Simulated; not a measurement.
## ZnInGaO4, response to strain

The parent structure is ZnInGaO$_{4}$ (space group R3m, No. 160).

```
ZnInGaO4
1.0
    1.67799     0.96879     8.70467
   -1.67799     0.96879     8.70467
    0.00000    -1.93758     8.70467
In Ga Zn O
1 1 1 4
Direct
  0.99692   0.99692   0.99692
  0.21295   0.21295   0.21295
  0.78119   0.78119   0.78119
  0.13648   0.13648   0.13648
  0.87897   0.87897   0.87897
  0.28877   0.28877   0.28877
  0.70472   0.70472   0.70472
```

Cartesian axes are those of the cell as printed.

Strains are applied to the cell and any free atomic positions relax; under biaxial strain the out-of-plane vector relaxes too.

Method: PBE/PAW, spin-orbit coupling left out, earlier PAW set.

Candidates:
(a) biaxial strain +1.00 %, plane normal [001], relaxed out of plane
(b) strain tensor (xx, yy, zz, yz, xz, xy) = (−1.65, −1.09, −0.24, −0.37, −0.86, −0.28) %
(c) uniaxial strain ε_xx = −2.15 %
(d) strain tensor (xx, yy, zz, yz, xz, xy) = (+0.46, +1.33, +2.86, +0.27, −0.25, −0.95) %

Notes on the quantities. energy relative to the base: free energy F.

Order them by energy relative to the base, highest first.

(d) strain tensor (xx, yy, zz, yz, xz, xy) = (+0.46, +1.33, +2.86, +0.27, −0.25, −0.95) % (+14 meV/atom), (b) strain tensor (xx, yy, zz, yz, xz, xy) = (−1.65, −1.09, −0.24, −0.37, −0.86, −0.28) % (+6.7 meV/atom), (c) uniaxial strain ε_xx = −2.15 % (+4.2 meV/atom), (a) biaxial strain +1.00 %, plane normal [001], relaxed out of plane (+1.8 meV/atom)

Stability against distortions was not tested.
